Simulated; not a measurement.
The parent structure is AlAs in the zinc blende structure (space group F-43m, No. 216; a = 5.6747 Å).

Perturbation: N takes the place of As on all its sites, then cell and atoms are relaxed.

Levels (PAW): PBEsol (420 eV, spin-orbit coupling left out); PBEsol+SOC (420 eV, spin-orbit coupling included).

The geometry is relaxed with PBEsol.

```
Property                      Value
--------------------------  -------
PBEsol smallest direct gap  4.06 eV
PBEsol band gap             3.19 eV
```

### Question
Predict the smallest direct gap, valence-band top at Γ and band gap from PBEsol+SOC.

### Answer
The smallest direct gap stays essentially unchanged (4.06 eV against 4.05 eV); the valence-band top at Γ (three highest Kramers pairs, from the VBM) comes out as 0.00, 0.00, -0.02 eV; the band gap is still 3.19 eV.

Single points use the geometry relaxed with PBEsol. The spin-orbit shifts are approximate. No phonon test of stability was made. This is not the structure that AlN has at room temperature and ambient pressure.
